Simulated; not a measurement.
Consider this model of amorphous titania (Ti$_{48}$O$_{96}$).

```xyz
144
Lattice="12.2114 0.1418 -0.1106 0.1418 12.1547 -0.1885 -0.1106 -0.1885 12.5754" Properties=species:S:1:pos:R:3 pbc="T T T"
Ti     0.4900     4.9479     9.3666
Ti     0.1346     0.8463     9.5059
Ti     7.9743     7.5430    10.3163
Ti    11.2506     0.3716     4.3457
Ti     5.5540     6.3123     9.7296
Ti     8.9546     4.2696     3.0869
Ti     7.8566     5.4639    12.3332
Ti     3.4065     1.8234     9.4202
Ti     2.3358     1.7484     4.7982
Ti     2.5448     5.4833     2.5402
Ti     0.2642     1.1771     0.4508
Ti    10.3480     4.8182     6.8596
Ti    11.5871     9.1526     3.8551
Ti    10.0519     9.8782    11.1799
Ti     9.1805     7.5582     4.0012
Ti     9.7946     3.3202     9.9108
Ti     8.4286    10.7516     8.7865
Ti     7.2889     1.5592     9.5100
Ti     3.0837     8.6577     8.2499
Ti     9.0614     1.0842    -0.0682
Ti     4.9494     6.1764     6.8004
Ti     5.3478    10.9540     9.8727
Ti     6.3615    11.2806     0.8021
Ti     3.4630    10.8130     5.4945
Ti     1.8050     3.4146    12.2667
Ti     5.2204     1.8999     6.4877
Ti     6.5550     3.1527     1.4874
Ti    10.9081     4.4510     0.6601
Ti     3.4182     8.8737     3.2616
Ti     8.8046     1.2442     6.5351
Ti     6.1971     8.0462     1.5411
Ti     3.8156     1.5905     1.5923
Ti    12.1198     3.6687     3.9569
Ti     5.3515     3.8061     4.1047
Ti    11.4464     7.9698     1.0376
Ti     1.9765     4.5437     6.8624
Ti     0.2013     7.3740     6.6901
Ti     6.3740     7.3853     4.5826
Ti     1.4035     9.9924     0.9293
Ti     4.0428     8.8898    11.5383
Ti     7.3996     3.9092     7.3666
Ti     5.0856     3.4790    11.4099
Ti    11.9777    10.0182     8.8056
Ti     8.2537     1.0441     3.3344
Ti     1.3064     8.0770    10.8922
Ti     8.9568     7.3808     7.5104
Ti     6.8008     9.0680     6.9957
Ti     6.2854    11.3967     4.4816
O      4.1906     9.5492     9.6446
O     10.1936    10.6878     9.2844
O      4.8156     2.9065     0.5536
O      5.7193     2.3117    10.1422
O      2.7702     1.5092     3.0877
O     10.8553     1.9977     9.2404
O      7.2912     5.7063    10.3487
O      4.7067     5.1432    10.8224
O      5.3728    10.4850    11.6575
O      5.3822     7.9822     6.0894
O      0.8585     8.1582     0.1335
O      1.6806     1.6094     8.9883
O      0.2764    11.5036     8.3204
O      5.9126     5.0387     7.9241
O      1.5020     3.1758     5.7289
O      2.5187     4.9159     0.7614
O      8.6528     9.4069     7.4600
O      4.5777     0.0451     1.3174
O      0.3882     5.4453     7.1766
O      2.5842     7.2676     2.8149
O      9.9716     4.1696    11.4878
O     11.8329     9.4409    10.6326
O     11.5913     8.8895     7.4618
O      9.0088     4.8606     1.2060
O      7.4177     0.1023     0.2033
O      9.9376    11.4913    11.8973
O     10.4262     0.7268     5.9278
O      6.7186     6.4672     0.7297
O      7.6368     0.6172     5.1771
O     10.8594     4.5398     8.6877
O     12.1046    10.9268     4.2776
O     10.6267     1.7500     0.6065
O      3.4460     5.4038     6.2089
O      5.4168     2.3498     2.8474
O      8.5927     0.2935     8.1124
O     10.8400     3.9091     2.6150
O      8.3205     9.4928    10.4164
O      5.9576     7.8148    10.6325
O      0.7213     3.9824    10.8594
O      3.0425     7.4866    10.7891
O      6.9667    11.8818     2.7497
O      7.0183     9.5956     1.1661
O      0.7117    11.7020     1.0144
O      6.3672    10.2646     8.2496
O      7.6311     7.6852     3.0744
O      8.5335     5.4042     7.2365
O     10.5975     7.6696     2.7295
O      9.8384     0.2242     3.1547
O      1.1680     4.7055     3.4453
O      0.2584     7.7542     4.9412
O      5.8457     5.7272     5.0126
O      5.1774     8.0276     3.2050
O      6.8985     4.3396     2.8485
O      6.7627     3.7610    12.3258
O      9.9406     9.1610     4.6022
O      8.7637     2.6830     4.0192
O      4.0536     0.1690     9.7882
O      0.1277     9.2050     2.1911
O     11.5497     6.0749     0.6727
O      9.1027     3.0702     6.7541
O      8.0310     2.0409     1.5949
O      0.5450     6.6244     9.9665
O      0.2495     1.6539     4.0484
O      2.2796     0.1821     5.6634
O      2.4058     9.6959    11.9162
O      7.1125     7.5126     8.1843
O      4.0372     4.7430     3.2521
O      7.1076    11.9616     9.8125
O      0.2427     0.5506    11.2941
O     10.4651     6.6862     6.5184
O      2.2508     1.8291     0.4745
O     10.3508     9.0179     0.1185
O      2.8022    10.0282     2.0195
O      4.0800     2.3441     7.7891
O      4.6523    10.5467     4.0248
O      4.0844     2.5933     5.0903
O      8.6842     1.7602    10.8837
O      2.1118     4.2878     8.6217
O      3.5730    10.0072     7.1279
O      3.2491     2.8965    10.9646
O      1.5712     9.1811     9.2631
O      6.3616     3.3487     5.7441
O      6.9588    10.0091     5.3308
O      0.2676     3.2179     0.6065
O      9.5014     7.3265     9.2031
O      7.9608     7.5976     5.6220
O     11.1380     4.1006     5.3738
O      9.1862     5.6380     4.1596
O      6.7893     1.9468     7.6551
O      8.7295     7.0148    11.8687
O      4.3219     7.0861     8.3428
O      1.9345     7.6647     7.1754
O      4.6727     8.3931     0.5918
O      8.1164     3.4195     9.1318
O      2.5306     9.4279     4.7356
O      5.0672     0.1121     6.0096
```

Computed with PBE, scalar-relativistic without spin-orbit coupling (plane waves to 420 eV, PAW).

The cell was made by melting and quenching with the CHGNet potential and then relaxed with DFT. O atoms were pushed apart under 1.9 Å during the dynamics, to hinder bonds among them. The hot cell started wider than the set density and was brought back towards it in steps. It is the lowest in DFT energy of 4 quenches. It is a model cell: composition and starting density were chosen by hand, and all elements were melted together. No dispersion term was used. Its density started from a set value of 3.41 and ended at 3.41 g/cm³. Cooling (nominally 240 K/ps over its main leg) ran many orders faster than in experiment, which tends to leave more defects and strain. One small periodic cell is one sample of the glass; other quenches scatter about these values. The volume was held where the preparation left it and the shape relaxed, at a PBE pressure of 2.1 GPa. Stress components on the final sampling reach 2.1 GPa.

Neighbours within Ti-Ti 3.12 Å, Ti-O 2.54 Å, O-O 1.58 Å count as bonded. Two cations that share two anions don't count as bonded, nor two that share one unless they lie closer than Ti-Ti 3.04 Å.

**Question.** Give the coordination numbers, mean bond lengths and angles.

**Answer.** 
- Mean coordination of Ti by anions = 5.15 (4 with 4, 33 with 5, 11 with 6)
- Mean coordination of O = 2.57 (45 with 2, 47 with 3, 4 with 4)
- Mean Ti-O bond = 1.937 Å (spread 0.140 Å, 247 counted)
- Bond angle at Ti = mean 105.5°, spread 25.8°
- Bond angle at O = mean 120.7°, spread 21.4°

**Question.** List the pairs of like atoms that count as bonded by the rules above.

**Answer.** There are none by these rules.
